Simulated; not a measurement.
Structures of equal composition on the (111)B surface of zinc-blende InP (P plane on top): 2x2 Si adatom at H3; 2x2 Si adatom at T4. The slabs share one bottom face, and each structure is named by its start. These are constructed structures in small cells; real faces may alloy, dewet or reconstruct in larger ones, and not all known structures of the face are among them. Slabs of about 15 Å with all that they carry, Fermi-Dirac smearing of 0.025 eV. Bottom of the slabs: H caps. Relaxed from the named starts with such symmetry as they have, on meshes of like density; energies extrapolated to zero smearing; no spin-orbit coupling, no U. Spin-polarised runs, if any, are marked in brackets, and their order is one that fits the cell; the others ran without spin.

Host crystal: zinc-blende InP, with a band gap (PBE, scalar-relativistic without spin-orbit coupling).

The numbers are results of PBE (plane waves to 420 eV, PAW), not measurements.

Problem. Rank these by energy per 1x1 cell (lowest first), as PBE gives it.

Solution. 2x2 Si adatom at H3 (0.000 eV [spin, 0.5 μB a cell], no gap over 0.04 eV on the mesh), 2x2 Si adatom at T4 (0.107 eV (3 P–Si bonds formed) [spin, 0.9 μB a cell], a narrow gap of 0.09 eV by band count)
